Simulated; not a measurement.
# By hand: energy to part AlCl3 (C2/m) into free AlCl3 molecules, per molecule

This concerns the energy to part AlCl3 (C2/m) into free AlCl3 molecules, per molecule. Reaction: AlCl3 (C2/m) → AlCl3 (gas).

AlCl3 (C2/m), 8 atoms in the cell. Conventional cell: a = 5.9416 Å, b = 10.2849 Å, c = 6.1933 Å, α = γ = 90.00°, β = 108.16°.

An isolated AlCl3 molecule (singlet) in a box of 14 × 15 × 12 Å.

Method: PAW, neutral cells at 0 K with nuclei at rest, on structures from PBE+D3(BJ). The program runs with its default PAW set. Other levels take these structures. The lattices are those relaxed with PBE+D3(BJ), so at other levels the solids can be strained, which adds to the spread.

Total energies of the cells in eV, at zero smearing width. They compare only within one column; the weights balance every element.

| cell | atoms | weight | PBE+D3(BJ) | RPBE |
|---|---|---|---|---|
| AlCl3 (C2/m) | 8 | −1 | -7565.71292 | -7592.13762 |
| AlCl3 (gas) | 4 | +2 | -3781.48983 | -3795.97052 |

PBE+D3(BJ): − (-7565.71292) + 2 × (-3781.48983) = 2.733 eV; dividing by 2 gives 1.37 eV.

RPBE: − (-7592.13762) + 2 × (-3795.97052) = 0.197 eV; dividing by 2 gives 0.10 eV.

What follows from the PBE+D3(BJ) value: Per mole of the reaction as written, 1.367 eV × 96.485 = 131.9 kJ.
